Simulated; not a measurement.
A structure of SnS (GeS type start, 32-atom cell) (held in this type by symmetry, stable or not) off equilibrium:

```yaml
crystal:
  lattice:
    - [11.30000, 0.00000, 0.00000]
    - [0.00000, 8.00000, 0.00000]
    - [0.00000, 0.00000, 8.70000]
  atoms:
    - { symbol: Sn, position: [0.88000, 0.37500, 0.44000] }
    - { symbol: Sn, position: [0.88000, 0.37500, 0.94000] }
    - { symbol: Sn, position: [0.88000, 0.87500, 0.44000] }
    - { symbol: Sn, position: [0.88000, 0.87500, 0.94000] }
    - { symbol: Sn, position: [0.38000, 0.37500, 0.31000] }
    - { symbol: Sn, position: [0.38000, 0.37500, 0.81000] }
    - { symbol: Sn, position: [0.38000, 0.87500, 0.31000] }
    - { symbol: Sn, position: [0.38000, 0.87500, 0.81000] }
    - { symbol: Sn, position: [0.62000, 0.12500, 0.19000] }
    - { symbol: Sn, position: [0.62000, 0.12500, 0.69000] }
    - { symbol: Sn, position: [0.62000, 0.62500, 0.19000] }
    - { symbol: Sn, position: [0.62000, 0.62500, 0.69000] }
    - { symbol: Sn, position: [0.12000, 0.12500, 0.06000] }
    - { symbol: Sn, position: [0.12000, 0.12500, 0.56000] }
    - { symbol: Sn, position: [0.12000, 0.62500, 0.06000] }
    - { symbol: Sn, position: [0.12000, 0.62500, 0.56000] }
    - { symbol: S, position: [0.14800, 0.37500, 0.26000] }
    - { symbol: S, position: [0.14800, 0.37500, 0.76000] }
    - { symbol: S, position: [0.14800, 0.87500, 0.26000] }
    - { symbol: S, position: [0.14800, 0.87500, 0.76000] }
    - { symbol: S, position: [0.64800, 0.37500, 0.49000] }
    - { symbol: S, position: [0.64800, 0.37500, 0.99000] }
    - { symbol: S, position: [0.64800, 0.87500, 0.49000] }
    - { symbol: S, position: [0.64800, 0.87500, 0.99000] }
    - { symbol: S, position: [0.35200, 0.12500, 0.01000] }
    - { symbol: S, position: [0.35200, 0.12500, 0.51000] }
    - { symbol: S, position: [0.35200, 0.62500, 0.01000] }
    - { symbol: S, position: [0.35200, 0.62500, 0.51000] }
    - { symbol: S, position: [0.85200, 0.12500, 0.24000] }
    - { symbol: S, position: [0.85200, 0.12500, 0.74000] }
    - { symbol: S, position: [0.85200, 0.62500, 0.24000] }
    - { symbol: S, position: [0.85200, 0.62500, 0.74000] }
```

Level of theory: PBE+D3(BJ) (plane waves to 420 eV, PAW). No spin–orbit coupling. Its k-point mesh 2×3×3, Fermi–Dirac width 0.01 eV.

Task: What forces act on the atoms (eV/Å, in the order given), and what is the pressure?

Result: 
```csv
atom,Fx,Fy,Fz
Sn1,0.011,0.000,0.047
Sn2,0.011,0.000,0.047
Sn3,0.011,0.000,0.047
Sn4,0.011,0.000,0.047
Sn5,0.011,0.000,-0.047
Sn6,0.011,0.000,-0.047
Sn7,0.011,0.000,-0.047
Sn8,0.011,0.000,-0.047
Sn9,-0.011,0.000,0.047
Sn10,-0.011,0.000,0.047
Sn11,-0.011,0.000,0.047
Sn12,-0.011,0.000,0.047
Sn13,-0.011,0.000,-0.047
Sn14,-0.011,0.000,-0.047
Sn15,-0.011,0.000,-0.047
Sn16,-0.011,0.000,-0.047
S17,0.051,0.000,0.057
S18,0.051,0.000,0.057
S19,0.051,0.000,0.057
S20,0.051,0.000,0.057
S21,0.051,0.000,-0.057
S22,0.051,0.000,-0.057
S23,0.051,0.000,-0.057
S24,0.051,0.000,-0.057
S25,-0.051,0.000,0.057
S26,-0.051,0.000,0.057
S27,-0.051,0.000,0.057
S28,-0.051,0.000,0.057
S29,-0.051,0.000,-0.057
S30,-0.051,0.000,-0.057
S31,-0.051,0.000,-0.057
S32,-0.051,0.000,-0.057
```

Pressure: -0.80 GPa.
